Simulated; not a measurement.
SrO₂ (I4/mmm, No. 139; structure not from a measured cell)

Level of theory: r²SCAN (PAW).

Numerical settings: plane-wave cutoff 500 eV, 16×16×16 k mesh, Fermi–Dirac smearing 0.05 eV, scalar-relativistic PAW data made under PBE.

Cell: relaxed at this level.

- volume per atom: 13.92 Å³/atom
- equilibrium lattice constant a: 3.538 Å
- c axis length: 6.673 Å
- band gap: 3.48 eV (on the SCF k mesh)

Note: the relaxation could not lower the start's symmetry, so the cell can be a saddle point above a distorted one.

Spin–orbit coupling is not included.

Static lattice: no zero-point or thermal effects.

Cost on a shared machine: about 2.4 core-minutes (a rough figure).
